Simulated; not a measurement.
**Pd: response to strain**

Consider Pd in the fcc (Cu type) structure (space group Fm-3m, No. 225; a = 3.943 Å). Axes: x, y, z lie along the cube axes.

Strains are applied to the cell and any free atomic positions relax; under biaxial strain the out-of-plane vector relaxes too.

Level of theory: PBE (PAW; 420 eV plane waves; without spin-orbit coupling).

Notes on the quantities. pressure: mean of the normal stresses, compression positive.

```tsv
change	pressure	shortest interatomic distance	space group
base	0.0 GPa	2.788 Å	Fm-3m (No. 225)
biaxial strain −0.37 %, plane normal [001], relaxed out of plane	0.3 GPa	2.778 Å	I4/mmm (No. 139)
biaxial strain +4.55 %, plane normal [001], relaxed out of plane	?	?	I4/mmm (No. 139)
isotropic strain +3.97 %	-14.1 GPa	2.899 Å	Fm-3m (No. 225)
uniaxial strain ε_xx = −3.45 %	6.6 GPa	2.740 Å	I4/mmm (No. 139)
uniaxial strain ε_xx = −2.45 %	4.5 GPa	?	I4/mmm (No. 139)
uniaxial strain ε_xx = −0.25 %	0.4 GPa	2.784 Å	I4/mmm (No. 139)
uniaxial strain ε_yy = +2.94 %	?	2.788 Å	I4/mmm (No. 139)
uniaxial strain ε_zz = +1.82 %	-2.9 GPa	2.788 Å	I4/mmm (No. 139)
tensor shear ε_yz = −0.94 %	0.1 GPa	2.762 Å	Immm (No. 71)
```

**Question.** Some entries are withheld; estimate them.

**Answer.** 
- biaxial strain +4.55 %, plane normal [001], relaxed out of plane, pressure: -1.8 GPa
- biaxial strain +4.55 %, plane normal [001], relaxed out of plane, shortest interatomic distance: 2.755 Å
- uniaxial strain ε_xx = −2.45 %, shortest interatomic distance: 2.754 Å
- uniaxial strain ε_yy = +2.94 %, pressure: -4.4 GPa

Without a gap, meshes like the base's 20×20×20 leave anisotropic stresses uncertain by several tenths of a GPa, and small strain energies with them. No phonon test of stability was made. The final runs are not spin-polarised. Pd lies near a magnetic instability that expansion can trigger; it was not tested.
